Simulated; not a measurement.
An H-capped SiC nanowire along [111], 38 atoms a period besides the caps, stretched and compressed along its axis from its relaxed period of 7.671 Å, atoms relaxed at each length.

Method: PBE (plane waves to 420 eV, PAW). Mesh 1×1×4. No spin polarisation. One-dimensional cell, images about 11 Å apart. An idealised model, cut from the bulk lattice. Symmetry and one short period hold its shape; lower forms weren't sought. Buckling under compression is shut out by symmetry and the short period. Energies are free energies at a Fermi–Dirac width of 0.02 eV, from the unstrained cell.

| strain (%) | energy (meV a period) | axial force (nN) | PBE gap (eV) |
|---|---|---|---|
| -3.0 | ? | ? | ? |
| -1.5 | +106 | -2.97 | 3.22 |
| 0.0 | 0 | 0.00 | 3.28 |
| +1.5 | ? | ? | ? |
| +3.0 | +393 | +5.35 | 3.34 |
| +6.0 | +1497 | +9.87 | 3.35 |

Question: Complete the blanks.

Answer: 
- +1.5, energy (meV a period): +101
- +1.5, axial force (nN): +2.76
- +1.5, PBE gap (eV): 3.32
- -3.0, energy (meV a period): +431
- -3.0, axial force (nN): -6.14
- -3.0, PBE gap (eV): 3.15
